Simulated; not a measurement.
Start from GaSb in the zinc blende structure (space group F-43m, No. 216).

```xyz
2
Lattice="0.0000 3.1068 3.1068 3.1068 0.0000 3.1068 3.1068 3.1068 0.0000" Properties=species:S:1:pos:R:3 pbc="T T T"
Sb     4.6601     4.6601     4.6601
Ga     0.0000     0.0000     0.0000
```

The other end (x = 1) is GaP in the zinc blende structure (space group F-43m, No. 216): 20.87 Å³/atom, gap 1.58 eV.

Calculations: PBE, PAW, 420 eV (no spin-orbit coupling).

Base values:

| Item | Result |
|---|---|
| Volume per atom | 29.99 Å³ |

Modification: a fraction x = 0.333 of the Sb sites is given to P, ordered in a cell of 6 atoms (starting symmetry P3m1) and fully relaxed.

Tabulated Pauling electronegativity and covalent radius: Sb 2.05, 1.39 Å; P 2.19, 1.07 Å.

Starting cell:

```xyz
6
Lattice="-2.9980 0.0000 -2.9980 2.9980 -2.9980 0.0000 -5.9960 -5.9960 5.9960" Properties=species:S:1:pos:R:3 pbc="T T T"
Sb    -4.4970    -4.4970     4.4970
P     -1.4990    -4.4970     1.4990
Sb    -1.4990    -1.4990    -1.4990
Ga     0.0000     0.0000     0.0000
Ga    -2.9980    -5.9960     2.9980
Ga    -2.9980    -2.9980     0.0000
```

Question: What happens to the mixing energy and volume per atom?

Answer: The mixing energy comes out as +0.07 eV/atom (to 0.01 eV only: unlike meshes or grids); the volume per atom decreases by 3.12 Å³ (29.99 Å³ → 26.87 Å³).

Each cell is one ordered arrangement of few atoms, which overstates ordering effects compared with a random alloy. With Sb present, leaving out spin-orbit coupling can change the band edges. Stability against distortions was not tested. The final runs are not spin-polarised. A zero or small gap of Ga3Sb2P and GaSb can be the functional's error rather than a property of the material.
